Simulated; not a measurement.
Start of a relaxation of a bare NiAl wire along [100], square section, 8 atoms a period:

```xyz
8
Lattice="15.5000 0.0000 0.0000 0.0000 15.5000 0.0000 0.0000 0.0000 2.8900" Properties=species:S:1:pos:R:3 pbc="T T T"
Al     5.5825     5.5825     1.4450
Al     5.5825     8.4725     1.4450
Ni     7.0275     7.0275     0.0000
Ni     7.0275     9.9175     0.0000
Al     8.4725     5.5825     1.4450
Al     8.4725     8.4725     1.4450
Ni     9.9175     7.0275     0.0000
Ni     9.9175     9.9175     0.0000
```

All values below come from PBE (plane waves to 420 eV, PAW). Mesh 1×1×22. No spin polarisation, so a magnetic state wasn't tested. Isolated but for its images some 11 Å away. An idealised model, cut from the bulk lattice. Fermi–Dirac width 0.05 eV. Atoms and the period are free.

Problem. What does it relax into, and how much energy is released?

Solution. The free energy falls by 1.243 eV a period.

```xyz
8
Lattice="15.5000 0.0000 0.0000 0.0000 15.5000 0.0000 0.0000 0.0000 2.6073" Properties=species:S:1:pos:R:3 pbc="T T T"
Al     5.3867     5.3867     1.3036
Al     5.7131     8.6840     1.3036
Ni     6.8135     6.8135     0.0000
Ni     7.2339    10.0253     0.0000
Al     8.6840     5.7131     1.3036
Al     8.3882     8.3882     1.3036
Ni    10.0253     7.2339     0.0000
Ni     9.7552     9.7552     0.0000
```
